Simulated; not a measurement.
Structures of equal composition on the (111) surface of silicon (Si plane on top): (√3x√3)R30° Bi adatom at H3; (√3x√3)R30° Bi adatom at T4. The slabs share one bottom face, and each structure is named by its start. These are constructed structures in small cells; real faces may alloy, dewet or reconstruct in larger ones, and not all known structures of the face are among them. Slabs of about 13 Å, Fermi-Dirac smearing of 0.025 eV. Bottom of the slabs: H caps. Relaxed from the named starts with such symmetry as they have, on meshes of like density; energies extrapolated to zero smearing; spin only where a row says so; no spin-orbit coupling, no U. Brackets mark spin-polarised runs, whose order is one that fits the cell. Where a second, spin-polarised start was run, the lower counts.

Calculation: HSE06, at the PBE geometry (plane waves to 420 eV, PAW).

Q: Order them by energy per 1x1 cell (lowest first) at the level HSE06, at the PBE geometry.

A: (√3x√3)R30° Bi adatom at T4 (0.000 eV, gap 1.65 eV on the mesh), (√3x√3)R30° Bi adatom at H3 (0.182 eV, gap 1.02 eV on the mesh)
